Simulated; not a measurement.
Base system: BeTe in the zinc blende structure (space group F-43m, No. 216; a = 5.664 Å). Axes: x, y, z lie along the cube axes.

Level of theory: PBE (PAW; 420 eV plane waves; no SOC).

Strains are applied to the cell and any free atomic positions relax; under biaxial strain the out-of-plane vector relaxes too; under stress the whole cell relaxes.

One change was made to it. Results:

The valence-band top at Γ (three highest levels, from the VBM) changes from 0.00, 0.00, 0.00 eV to 0.00, 0.00, -0.72 eV; the smallest direct gap falls by 0.66 eV to 2.98 eV; the shortest interatomic distance rises by 0.051 Å to 2.503 Å.

Which of these changes matches the shifts?
(A) uniaxial stress, 8 GPa tension along z
(B) biaxial strain +0.55 %, plane normal [111], relaxed out of plane
(C) uniaxial stress, 1 GPa compression along x
(D) tensor shear ε_yz = −3.44 %
(E) strain tensor (xx, yy, zz, yz, xz, xy) = (−1.33, −0.99, −0.34, +0.82, +0.27, +1.22) %

A, uniaxial stress, 8 GPa tension along z. For comparison, the valence-band top at Γ in the other runs: biaxial strain +0.55 %, plane normal [111], relaxed out of plane gives 0.00, -0.05, -0.05 eV; uniaxial stress, 1 GPa compression along x gives 0.00, -0.09, -0.09 eV; strain tensor (xx, yy, zz, yz, xz, xy) = (−1.33, −0.99, −0.34, +0.82, +0.27, +1.22) % gives 0.00, -0.12, -0.26 eV; tensor shear ε_yz = −3.44 % gives 0.00, -0.32, -0.52 eV.

Spin-orbit coupling, missing from the scalar runs, can matter with Te. Stability under load was not tested beyond the relaxation.
